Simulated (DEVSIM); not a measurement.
Structure: illuminated In0.49Ga0.51P p-on-n cell, one wavelength, at 250 K.

Layer 1 from the left is In0.49Ga0.51P, thickness (μm) 0.0850, Na (cm⁻³) 5e17, τn (s) 1.7e-8, τp (s) 1.5e-8, absorption coefficient (cm⁻¹) 30000. Layer 2 from the left is In0.49Ga0.51P, thickness (μm) 3.20, Nd (cm⁻³) 3.6e16, τn (s) 2.6e-8, τp (s) 2.6e-8, absorption coefficient (cm⁻¹) 30000.

Left contact: ohmic, minority electron recombination velocity 200 cm/s. Right contact: ohmic, minority hole recombination velocity 500 cm/s. Voltage is applied to the left contact. Recombination: SRH at mid-gap, radiative, Auger. Light enters at the left, 1.1e18 photons cm⁻² s⁻¹, one pass, no reflection. Mobility is μmin + (μ − μmin)/(1 + (N/Nref)^α).

Constants are typed, rounded textbook-type inputs, not results; the design itself was drawn at random and stands for no fabricated device. Values at 300 K; Nc and Nv go as T^1.5, mobilities as T to minus their exponent, the gap by Varshni's rule with the affinity fixed.

In0.49Ga0.51P: gap (eV) 1.89, affinity (eV) 4, permittivity 11.8, Nc (cm⁻³) 9e17, Nv (cm⁻³) 1.3e19, μn (cm²/Vs) 1500, μp (cm²/Vs) 80, μn,min 400, μp,min 15, Nref,n 2e16, Nref,p 1.5e17, αn 0.7, αp 0.8, T exponent of μn 1.66, T exponent of μp 2, B (cm³/s) 1e-10, Cn (cm⁶/s) 3e-30, Cp (cm⁶/s) 3e-30, Varshni α (eV/K) 0.0005, Varshni β (K) 250.

Model (solved in DEVSIM): 1D drift-diffusion, Boltzmann statistics, complete ionisation; no tunnelling, impact ionisation, image-force lowering or self-heating.

Task: What does the simulation give for the open-circuit voltage, the potential step across the device at zero bias?

Result: open-circuit voltage 1.600 V; potential step across the device at zero bias 1.782 V.
